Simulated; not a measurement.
(Ba,Sr)HfS3: Ba7Hf8SrS24

A 40-atom cell of (Ba,Sr)HfS3 started in the GdFeO3-type perovskite structure, site fractions Ba 0.875, Sr 0.125, short-range order -0.14 in the first shell of the mixed sites (0 is random, a negative value favours unlike neighbours), space group Pm at the end.

Method: PBE (plane waves to 420 eV, PAW). Scalar-relativistic, without spin–orbit coupling; PBE gaps are too small against experiment. Its k-point mesh 2×2×2, Fermi–Dirac width 0.01 eV.

volume per atom: 24.71 Å³
Ba–S bonds: 3.308 Å on average, from 3.117 to 3.857 (59)
Ba–Hf bonds: 4.326 Å on average, from 4.036 to 4.661 (56)
Hf–S bonds: 2.544 Å on average, from 2.526 to 2.563 (48)
S–Sr bonds: 3.199 Å on average, from 3.059 to 3.390 (8)
PBE gap over the mesh and listed points off it: 1.30 eV

```
CELL_PARAMETERS angstrom
     -7.10623     0.00000    -6.97689
      7.11522     0.00000    -6.98600
      0.00000    -9.95692     0.00000
ATOMIC_POSITIONS crystal
  Sr 0.45778 0.52415 0.75000
  Ba 0.97133 0.01992 0.75000
  Ba 0.53329 0.48120 0.25000
  Ba 0.02786 0.98100 0.25000
  Ba 0.02282 0.46943 0.25000
  Ba 0.51813 0.96471 0.25000
  Ba 0.97897 0.52848 0.75000
  Ba 0.48148 0.03357 0.75000
  Hf 0.25184 0.25150 0.99922
  Hf 0.74867 0.74814 0.99873
  Hf 0.24985 0.75066 0.99924
  Hf 0.74966 0.25038 0.99966
  Hf 0.24985 0.75066 0.50076
  Hf 0.74966 0.25038 0.50034
  Hf 0.25184 0.25150 0.50078
  Hf 0.74867 0.74814 0.50127
  S  0.71150 0.70337 0.75000
  S  0.21898 0.21573 0.75000
  S  0.28403 0.28376 0.25000
  S  0.77818 0.78166 0.25000
  S  0.21460 0.72380 0.25000
  S  0.71007 0.21819 0.25000
  S  0.78845 0.27511 0.75000
  S  0.28948 0.77770 0.75000
  S  0.00091 0.21275 0.03540
  S  0.49902 0.70924 0.03314
  S  0.99936 0.78821 0.96379
  S  0.50135 0.29831 0.95702
  S  0.21212 0.50082 0.96467
  S  0.71151 0.99877 0.96656
  S  0.79186 0.49906 0.03566
  S  0.29038 0.00126 0.03137
  S  0.79186 0.49906 0.46434
  S  0.29038 0.00126 0.46863
  S  0.21212 0.50082 0.53533
  S  0.71151 0.99877 0.53344
  S  0.99936 0.78821 0.53621
  S  0.50135 0.29831 0.54298
  S  0.00091 0.21275 0.46460
  S  0.49902 0.70924 0.46686
```
